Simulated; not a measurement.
Structure of amorphous Al$_{28}$O$_{45}$B$_{2}$ (periodic cell): The frame is taken from the quench, at a set temperature of 300 K (mean kinetic temperature of the stretch 343 K), run with the CHGNet potential and a short-range wall. O atoms were pushed apart under 1.9 Å during the dynamics, to hinder bonds among them. The volume is set by the preparation, not predicted. It is a model cell: composition and starting density were chosen by hand, and all elements were melted together. The stretch lasted under a few ps.

```xyz
75
Lattice="9.3833 0.0000 0.0000 0.0000 9.3833 0.0000 0.0000 0.0000 9.3833" Properties=species:S:1:pos:R:3 pbc="T T T"
Al     6.4222     3.5690     0.1336
Al     5.9434     1.6009     7.2287
Al     8.7722     5.8288     2.5693
Al     1.1689     1.7592     4.7111
Al     1.0508     2.9132     0.2455
Al     3.2937     4.5251     0.4647
Al     2.4078     7.3962     8.9894
Al     2.4226     0.1604     2.0845
Al     9.0936     5.5048     8.5110
Al     5.5565     1.9208     4.0245
Al     6.8465     5.8856     6.2839
Al     8.1428     1.6904     2.1980
Al     3.6873     0.3330     6.6084
Al     5.5256     6.5206     9.2534
Al     8.1067     0.7744     9.0406
Al     0.8584     8.2718     4.3943
Al     4.1870     6.5818     6.2505
Al     8.1216     8.2889     6.9391
Al     8.4407     3.1228     7.0181
Al     3.8424     1.6538     0.1878
Al     8.2732     3.7106     4.2550
Al     9.2562     8.0066     1.1630
Al     5.7496     8.0373     4.4496
Al     3.3617     4.2076     4.3022
Al     1.9667     4.7455     7.2463
Al     5.7072     5.4594     3.2795
Al     1.0546     0.3221     7.4454
Al     5.2311     8.5989     1.9695
O      7.3755     5.0327     3.2070
O      0.3385     4.3550     7.0753
O      6.2338     5.2106     0.7690
O      5.4485     6.1572     7.4591
O      5.7781     8.2053     0.3265
O      0.2808     8.7441     5.9419
O      7.2308     2.4022     3.4976
O      3.7088     5.7630     3.2614
O      5.6993     0.2050     3.4997
O      5.5009     6.0743     5.0275
O      5.9480     7.1620     2.9186
O      2.0538     3.0683     3.8130
O      2.5089     3.6365     8.5177
O      7.0010     7.8300     5.5823
O      2.0197     1.4769     0.6627
O      4.8640     3.5807     3.7461
O      3.2969     4.8789     6.0407
O      2.2059     7.0947     4.5683
O      8.1532     6.5499     7.4541
O      2.2007     1.1696     6.0351
O      6.7193     3.0614     7.7965
O      0.2251     2.6679     2.4082
O      1.6662     8.1924     1.0298
O      3.4482     8.0956     2.8185
O      1.4435     6.2031     8.2340
O      4.4922     1.1206     8.0962
O      7.5773     4.3373     5.7422
O      9.1664     7.5524     3.0976
O      9.0892     2.3691     5.4220
O      4.9688     1.6692     5.7064
O      8.8356     3.9282     9.3213
O      1.8948     4.0517     1.5654
O      8.9829     6.3003     0.8671
O      7.0948     2.0035     0.7275
O      0.0929     1.7734     8.0104
O      4.0982     0.6443     1.6256
O      1.3581     0.3918     3.4836
O      3.7282     6.1221     0.1198
O      9.2374     8.7502     8.5186
O      0.4477     4.6698     3.5077
O      8.5271     0.1932     1.3579
O      4.3156     8.2227     5.7515
O      7.1902     0.4207     7.4651
O      2.6115     8.6931     7.7345
O      4.6843     3.2674     0.4597
B      1.1882     3.6797     2.7754
B      3.1211     6.9906     3.5810
```

All values below come from PBE, scalar-relativistic without spin-orbit coupling (plane waves to 420 eV, PAW). Sampling: the zone centre alone; Fermi-Dirac width 0.02 eV; no spin polarisation.

Q: What static pressure (without the ions' kinetic part) does the frame have on this sampling and cutoff?

A: 1.34 GPa

Q: Which atoms bear the largest forces, and how large is the r.m.s. force component?

A: O42 (2.99 eV/Å along [0.80, -0.08, 0.59]), Al17 (2.90 eV/Å along [0.39, -0.83, -0.40]), Al6 (2.74 eV/Å along [0.15, -0.91, 0.38]), O66 (2.68 eV/Å along [-0.08, 0.98, -0.16]), O39 (2.31 eV/Å along [-0.11, 0.72, -0.69]), Al20 (2.08 eV/Å along [-0.37, 0.42, 0.83]), Al16 (1.97 eV/Å along [-0.19, -0.64, -0.75]), O73 (1.93 eV/Å along [-0.98, -0.17, 0.14]). The r.m.s. component is 0.79 eV/Å.
